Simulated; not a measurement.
Output of an unnamed-code run (abridged):

```
WARN the atoms were moved onto the symmetric positions of the space group found under crystal.symmetry.tolerance 1.0e-5 (fractional …
WARN dft: RAYON_NUM_THREADS=1 ignored (pool sized by the plan → 1); use --threads N
Pseudopotentials: kind: paw
Pseudopotential: Mg, paw, valence charge 10
Pseudopotential: Sb, paw, valence charge 15
Crystal: 5 atoms, lattice volume = 125.250 Å³
Basis set: ecut = 420 eV, 2429 PW (Γ), exchange–correlation on 64×64×96 points (8 copies of the dense FFT grid, shifted against one another)
Bands: 36, of which v1, the nominal top of the filled ones, is band 30 counted from 1 (29 counted from 0)
Symmetry: 12 space group operations
Space group: P-3m1 (ITA 164), of the structure as read, at distance tolerance 5.0e-5 Å
k-points: 28 of 196
Initial density: superposition of atomic densities (neutral atoms: chi_scale 0, normalization atom), corrected by the library's trained network
Initial wavefunctions: pseudopotential atomic-orbital guess
Eigensolver: davidson
Functional: x = pbe(κ = 0.804, μ = 0.2195149727645171), c = pbe(β = 0.06672455060314922)
SCF iter   1: F=—  HF=-18742.199836 eV  |F-HF|=—  |Δ(HF+E_count)|=         —  Δρ=1.77e-3  dr2=7.70e-3  ethr=1.77e-3  ⟨swp⟩=8.4  Hψ=4692  notcnv=0  defer=1
all-band conjugate gradients solve this SCF's bands
preconditioner: auto → Resta (q_TF=auto, 2.413 Å⁻¹)
SCF iter   2: F=—  HF=-18742.197533 eV  |F-HF|=—  |Δ(HF+E_count)|=   2.30e-3  Δρ=1.18e-3  dr2=3.27e-3  ethr=1.28e-5  ⟨swp⟩=2.0  Hψ=1629  notcnv=0  defer=2
SCF iter   3: F=—  HF=-18742.197351 eV  |F-HF|=—  |Δ(HF+E_count)|=   1.83e-4  Δρ=3.28e-4  dr2=3.15e-4  ethr=5.44e-6  ⟨swp⟩=2.0  Hψ=1204  notcnv=0  defer=3
SCF iter   4: F=—  HF=-18742.197297 eV  |F-HF|=—  |Δ(HF+E_count)|=   5.39e-5  Δρ=1.67e-4  dr2=5.80e-5  ethr=5.25e-7  ⟨swp⟩=2.3  Hψ=1417  notcnv=0  defer=3
SCF iter   5: F=—  HF=-18742.197236 eV  |F-HF|=—  |Δ(HF+E_count)|=   6.12e-5  Δρ=1.09e-4  dr2=2.38e-5  ethr=9.66e-8  ⟨swp⟩=2.2  Hψ=1604  notcnv=0  defer=3
SCF iter   6: F=—  HF=-18742.197226 eV  |F-HF|=—  |Δ(HF+E_count)|=   9.34e-6  Δρ=1.96e-5  dr2=1.78e-6  ethr=3.97e-8  ⟨swp⟩=2.0  Hψ=1484  notcnv=0  defer=3
SCF iter   7: F=—  HF=-18742.197226 eV  |F-HF|=—  |Δ(HF+E_count)|=   1.27e-7  Δρ=5.94e-6  dr2=1.48e-7  ethr=2.97e-9  ⟨swp⟩=2.0  Hψ=1147  notcnv=0  defer=3
SCF iter   8: F=-18742.197226 eV  HF=-18742.197226 eV  |F-HF|=3.98e-9  |Δ(HF+E_count)|=   2.24e-8  Δρ=2.19e-6  dr2=1.03e-8  ethr=1.67e-10  ⟨swp⟩=9.1  Hψ=4266  notcnv=0
SCF 1 converged in 8 iterations: F = -18742.197226 eV  dr2 = 1.03e-8
SCF converged after 8 iterations
Free energy (F): -18742.197226 eV
Harris-Foulkes:  -18742.197226 eV  (|F-HF|=3.98e-9)
Internal energy: -18742.196648 eV  (E = F + TS)
E sigma→0 (E₀):  -18742.196937 eV
Entropy (-TS):   -0.000578 eV (-0.116 meV/atom)
Fermi energy:    7.949270 eV
--- Per-component energies (eV) ---
  E_band       = -1400.714352
  E_kinetic    = 645.323283
  E_local      = -8187.362873  (includes V_loc(G=0)·N_el)
  E_nonlocal   = 1013.377338
  E_hartree    = 3257.714321
  E_xc         = -365.142002
  E_vxc        = -306.712231  (∫ρ·V_xc dr)
  E_paw        = -10032.043083  (= ΣΔE_a)
  E_vpaw       = -1080.770027  (= ΣTr[D̂ρ^β])
  E_aug_tail   = -0.000011  (compensation charges beyond the density's cutoff)
  E_ewald      = -5074.063621
  E_smearing   = -0.000578  (= −TS)
  E_closure    = -0.000000  (closes the sum)
  Σ components = -18742.197226   (vs F -18742.197226, Δ=0.00e0)
--- Forces (eV/Å), atoms counted from 1 ---
  atom   1  Mg    -0.00000000    -0.00000000     0.00000000
  atom   2  Mg     0.00000000    -0.00000000     0.03412275
  atom   3  Mg    -0.00000000     0.00000000    -0.03412275
  atom   4  Sb     0.00000000     0.00000000     0.25436107
  atom   5  Sb    -0.00000000    -0.00000000    -0.25436107
  max |Σ_I F_I| component: 9.25e-18 eV/Å
--- Stress (GPa, compression-positive) ---
        3.249033       0.000000      -0.000000
       -0.000000       3.249033      -0.000000
       -0.000000       0.000000       2.889690
  P = ⅓ Tr σ = 3.1293 GPa (31.293 kbar)
  The stress holds the Pulay correction. Without it, at fixed plane waves, as pw.x and ABINIT print it: P = 3.1130 GPa
--- Band table (eV; the first three rows and the last of 28) ---
  k-point 0: bands = ["-69.0714", "-68.3910", "-68.3898", "-35.8284", "-35.8225", "-35.8225", "-35.1490", "-35.1490", "-35.1468", "-35.1428", "-35.1428", "-35.1402", "-20.4328", "-20.4328", "-20.4326", "-20.4326", "-20.4263", "-20.4261", "-20.4110", [...]
  k-point 1: bands = ["-69.0714", "-68.3910", "-68.3898", "-35.8284", "-35.8225", "-35.8225", "-35.1490", "-35.1490", "-35.1468", "-35.1428", "-35.1428", "-35.1402", "-20.4331", "-20.4331", "-20.4323", "-20.4323", "-20.4263", "-20.4262", "-20.4111", [...]
  k-point 2: bands = ["-69.0714", "-68.3910", "-68.3898", "-35.8284", "-35.8225", "-35.8225", "-35.1490", "-35.1490", "-35.1468", "-35.1428", "-35.1428", "-35.1402", "-20.4333", "-20.4333", "-20.4321", "-20.4321", "-20.4263", "-20.4262", "-20.4111", [...]
  k-point 27: bands = ["-69.0714", "-68.3905", "-68.3903", "-35.8284", "-35.8227", "-35.8226", "-35.1501", "-35.1495", "-35.1490", "-35.1421", "-35.1405", "-35.1402", "-20.4337", "-20.4330", "-20.4326", "-20.4315", "-20.4247", "-20.4244", [...]
```

The structure:

```xyz
5
Lattice="4.5026 0.0000 0.0000 -2.2513 3.8993 0.0000 0.0000 0.0000 7.1339" Properties=species:S:1:pos:R:3 pbc="T T T"
Mg     0.0000     0.0000     0.0000
Mg     0.0000     2.5996     2.6154
Mg     2.2513     1.2998     4.5185
Sb     0.0000     2.5996     5.5064
Sb     2.2513     1.2998     1.6275
```

Problem. Reconstruct the input of this run.

Solution. Other spellings and defaults could give the same log, and not every line can be read from it. The input that was run (DFT, PBE, plane waves, default PAW files):

Unnamed-code input:
```yaml
crystal:
  lattice:
    - [4.502560, 0.000000, 0.000000]
    - [-2.251280, 3.899331, 0.000000]
    - [0.000000, 0.000000, 7.133905]
  atoms:
    - { symbol: Mg, position: [0.000000, 0.000000, 0.000000] }
    - { symbol: Mg, position: [0.333333, 0.666667, 0.366620] }
    - { symbol: Mg, position: [0.666667, 0.333333, 0.633380] }
    - { symbol: Sb, position: [0.333333, 0.666667, 0.771870] }
    - { symbol: Sb, position: [0.666667, 0.333333, 0.228130] }
basis:
  ecutwfc: 420.0
kpoints:
  mp_grid:
    grid: [7, 7, 4]
hamiltonian:
  xc: pbe
  pseudopotentials:
    kind: paw
scf:
  occupations:
    method: fermi_dirac
    width: 0.05
output:
  forces: true
  eigenvalues: true
  stress: true
```

The starting cell comes from a database of computed structures (which also holds hypothetical and non-ambient phases and stackings), without a prior relaxation at this level. Its lattice was rescaled by a random factor within 2.5 % of one. Spin-orbit coupling is off. With a pressure of about 3 GPa the cell is away from its equilibrium volume at this level. The unnamed code's pressure includes its estimate of the finite-basis (Pulay) stress. Another mesh or the band path of this cell gives a smaller gap, so this value is not converged in the mesh.

The unnamed code is a program for electronic structure.
